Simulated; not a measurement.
Run on TaN (P-6m2, 2 atoms in the cell): zone-centre phonon calculation.

Method of the run: LDA (PW92), default PAW files made with PBE (plane waves).

```
TaN
1.0
    2.94876     0.00000     0.00000
   -1.47438     2.55370     0.00000
    0.00000     0.00000     2.89885
Ta N
1 1
Cartesian
  0.00000   0.00000   1.44943
  1.47438   0.85123   0.00000
```

Reference input (self-consistent single point, DFT, LDA (PW92), plane waves, default PAW files made with PBE): basis.ecutwfc = 420 eV; kpoints.mp_grid.grid = 13 13 11; hamiltonian.xc = lda; hamiltonian.pseudopotentials = {kind: paw} (the program's default PAW files); scf.occupations.method = fermi_dirac; scf.occupations.width = 0.1 eV. This run's input differs from it in these lines:

Input:
```diff
@@ -9,3 +9,3 @@
 basis:
-  ecutwfc: 420.0
+  ecutwfc: 250.0
 kpoints:
@@ -21,6 +21,4 @@
     width: 0.1
-output:
-  forces: true
-  eigenvalues: true
-  stress: true
+phonons:
+  method: dfpt
```

Output, abridged:

```
SCF iter   1: F=—  HF=-10058.062687 eV  |F-HF|=—  |Δ(HF+E_count)|=         —  Δρ=4.10e-2  dr2=2.61e-1  ethr=1.77e-3  ⟨swp⟩=5.0  Hψ=18923  notcnv=0
all-band conjugate gradients solve this SCF's bands
preconditioner: auto → none
SCF iter   2: F=—  HF=-10058.017603 eV  |F-HF|=—  |Δ(HF+E_count)|=   4.51e-2  Δρ=2.28e-2  dr2=9.51e-2  ethr=1.45e-3  ⟨swp⟩=1.8  Hψ=6445  notcnv=0
   [... lines left out ...]
SCF iter   5: F=—  HF=-10057.993806 eV  |F-HF|=—  |Δ(HF+E_count)|=   2.23e-6  Δρ=2.96e-5  dr2=6.74e-8  ethr=5.99e-8  ⟨swp⟩=2.3  Hψ=5789  notcnv=0
SCF iter   6: F=—  HF=-10057.993805 eV  |F-HF|=—  |Δ(HF+E_count)|=   5.88e-7  Δρ=4.84e-6  dr2=2.17e-9  ethr=3.75e-10  ⟨swp⟩=2.0  Hψ=6387  notcnv=0
SCF iter   7: F=—  HF=-10057.993805 eV  |F-HF|=—  |Δ(HF+E_count)|=  3.82e-10  Δρ=7.14e-7  dr2=5.83e-11  ethr=1.20e-11  ⟨swp⟩=2.6  Hψ=5709  notcnv=0
SCF iter   8: F=-10057.993805 eV  HF=-10057.993805 eV  |F-HF|=0.00e0  |Δ(HF+E_count)|=  1.46e-11  Δρ=1.02e-7  dr2=1.22e-12  ethr=1.00e-12  ⟨swp⟩=5.8  Hψ=14688  notcnv=0
SCF 1 converged in 8 iterations: F = -10057.993805 eV  dr2 = 1.22e-12
DFPT response loops at Γ: preconditioner auto → Kerker (q_TF=auto, 2.642 Å⁻¹) (partly filled bands, converged f_vac=0.000) …
Free energy (F): -10057.993805 eV
Internal energy: -10057.990385 eV  (E = F + TS)
E sigma→0 (E₀):  -10057.992095 eV
Entropy (-TS):   -0.003420 eV (-1.710 meV/atom)
Fermi energy:    19.602677 eV
--- Phonons (Γ-DFPT): 4 representative perturbations + reference, on 294 of 1859 k-points (Σ response iterations 12) ---
  k mesh reduced under 4 symmetry operations, with k and −k counted as one. Each operation leaves every solved displacement unchanged or reverses it
  ASR residual: 7.548e-5 → 0.000e0 eV/Å²; symmetrization residual: 1.172e-6 eV/Å²
  ASR residual per site (eV/Å²): 7.55e-5 3.90e-5
  Γ frequencies (cm⁻¹): 0.00 0.00 0.00 483.59 485.94 485.94
  non-analytic LO–TO correction: not included (Born effective charges unavailable; polar crystals: no LO–TO splitting at Γ)
```

The run converged in 8 iterations. 

Summary of the result:
Free energy E − TS (on the zero of these files): -10057.9938 eV
Fermi level (on the code's own zero): 19.60 eV
Zone-centre frequencies (cm⁻¹; negative means imaginary): 0, 0, 0, 484, 486, 486

The starting cell comes from a database of computed structures (which also holds hypothetical and non-ambient phases and stackings), without a prior relaxation at this level. Its lattice was rescaled by up to half a per cent. Spin polarisation is off. The cutoff lies below the one recommended for these files.
